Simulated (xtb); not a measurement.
xtb 6.7.1, GFN1-xTB: B(F)(Me)2(OH2) (CB(C)F.O), 13 atoms. The geometry is a generated start, not checked to be a minimum at this level.

```json
{
 "method": "GFN1-xTB",
 "--acc": "1 (default)",
 "--etemp (K)": "300 (default)",
 "detailed input (--input)": "none: ANC optimiser, Lindh (1995) Hessian, microcycle=20, maxdispl=1.0, hlow=0.01 (default)",
 "basis_functions": "36",
 "valence_electrons": "32"
}
```

```xyz
13

B      0.2598     0.2242    -0.1726
F      0.8494     1.3838    -0.6232
C      1.1874    -0.6999     0.7459
H      1.6704    -0.1421     1.5452
H      1.9793    -1.1425     0.1457
H      0.6288    -1.5162     1.1962
C     -0.7734    -0.4457    -1.2033
H     -1.3353     0.2944    -1.7709
H     -1.4810    -1.1035    -0.7060
H     -0.2334    -1.0506    -1.9281
O     -0.8547     1.0479     1.0404
H     -1.5862     1.3328     0.4814
H     -0.3111     1.8176     1.2493
```

The structure is relaxed from this start with --opt LEVEL for the levels crude, sloppy, loose, lax, normal, tight, vtight, extreme, once each. Up to the end of the extreme run atoms move by at most 0.29 Å along an axis.

Problem. Which level is enough to come within 1 meV of the tightest end point?

Solution. normal: 15 cycles against 31, ending 0.68 meV above.

```csv
level,cycles,energy above the extreme run (meV),gradient norm (eV/Å)
crude,3,8.3,0.18
sloppy,4,6.8,0.12
loose,5,6.0,0.14
lax,11,1.3,0.093
normal,15,0.68,0.045
tight,24,0.047,0.013
vtight,31,under 0.01,0.0016
extreme,31,—,0.0016
```
